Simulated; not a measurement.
Amorphous Si30N40, 70 atoms at 3.03 g/cm³, one PBE-relaxed geometry, zone centre. Methods: PBE, scalar-relativistic without spin-orbit coupling; r2SCAN, scalar-relativistic without spin-orbit coupling; HSE06, scalar-relativistic without spin-orbit coupling. Plane waves to 420 eV (r2SCAN 500 eV); exact exchange is cut at the cell's faces. At PBE the levels at the filled edge of the gap are localised (band-tail or defect states). The higher rungs were started with moments on some atoms, which died out.

It comes from a melt-quench run on a machine-learned potential (CHGNet), relaxed afterwards by DFT. N atoms were pushed apart under 1.9 Å during the dynamics, to hinder bonds among them. The hot cell started wider than the set density and was brought back towards it in steps. It is the lowest in DFT energy of 2 quenches. It is a model cell: composition and starting density were chosen by hand, and all elements were melted together. No dispersion term was used. A short ab initio anneal came between quench and relaxation. Its density started from a set value of 3.07 and ended at 3.03 g/cm³. Cooling (nominally 91 K/ps over its main leg) ran many orders faster than in experiment, which tends to leave more defects and strain. One small periodic cell is one sample of the glass; other quenches scatter about these values. Volume and shape were free in the relaxation. On a 2×2×2 Γ-centred mesh force components of up to 0.13 eV/Å stay, since the relaxation ran on the zone centre alone.

The relaxation ran on the zone centre alone. At PBE the level gap is 2.91 eV on a 2×2×2 Γ-centred mesh, and the spacing at the zone centre alone 2.99 eV.

What zone-centre spacing does r2SCAN give, roughly?

3.46 eV (+0.47 eV against PBE).

What zone-centre spacing does HSE06 give, roughly?

4.37 eV (+1.38 eV against PBE).

The highest filled and the lowest empty state spread over these numbers of atoms (participation numbers): PBE: 8.6 and 32.0; r2SCAN: 9.6 and 31.0; HSE06: 9.5 and 30.5.
